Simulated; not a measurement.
# What isotropic strain −3.00 % does to MgTe

Consider MgTe in the wurtzite structure (space group P6_3mc, No. 186; a = 4.5089 Å, c = 7.3377 Å).

It is then changed as follows: every lattice vector is shortened by 3.00 %; the atoms relax in the strained cell.

All numbers come from Kohn–Sham DFT with the LDA functional, run with PAW and 420 eV plane waves, spin-orbit coupling left out. k-mesh 9×9×5 (Γ-centred); smearing 0.05 eV (Fermi–Dirac).

```json
[
 {"quantity": "space group", "base": "P6_3mc (No. 186)", "changed": "P6_3mc (No. 186)", "shift": "–"},
 {"quantity": "shortest interatomic distance", "base": "2.757 Å", "changed": "2.674 Å", "shift": "-0.083 Å"},
 {"quantity": "energy relative to the base (free energy F)", "base": "0 meV/atom", "changed": "+35 meV/atom", "shift": "+35 meV/atom"},
 {"quantity": "band gap (an upper bound: an edge found on the path is not a true extremum; both cells)", "base": "2.43 eV", "changed": "2.87 eV", "shift": "+0.44 eV"}
]
```

With Te present, leaving out spin-orbit coupling can change the band edges. Whether these cells are dynamically stable was not tested.
